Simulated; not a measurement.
# A computed series for Ba2ScCuO4: element substitutions

The parent structure is Ba2ScCuO4 (space group P4/mmm, No. 123; a = 4.132 Å, c = 7.957 Å; a cell from a computed database, its experimental status unchecked).

Each row replaces one element on all its sites; cell and atoms are relaxed.

Calculations: r2SCAN (PAW; 500 eV plane waves; no spin-orbit coupling).

```tsv
change	band gap	c/a ratio	volume per atom
base	2.37 eV	1.926	16.98 Å³
Cu → Al	zero	1.919	17.52 Å³
Sc → V	zero	1.982	15.74 Å³
Ba → Sr	2.19 eV	1.967	15.96 Å³
```

Stability against distortions was not tested. As relaxed here, Ba2ScAlO4, Ba2VCuO4 and Sr2ScCuO4 are hypothetical phases, not in the database extracts checked. No Hubbard U is applied and the magnetic state is the run's own (Ba2VCuO4 ferromagnetic); other magnetic orders, which need larger cells, were not tried and can change the gap. Spin-polarised in the final run: Ba2VCuO4; the other runs are not. In Ba2ScAlO4, Al3+ in place of Cu+ leaves two surplus electrons per formula unit, so a metal is no surprise. The zero gap of Ba2VCuO4, with its partly filled V 3d shell, can be the functional's error rather than a property of the material.
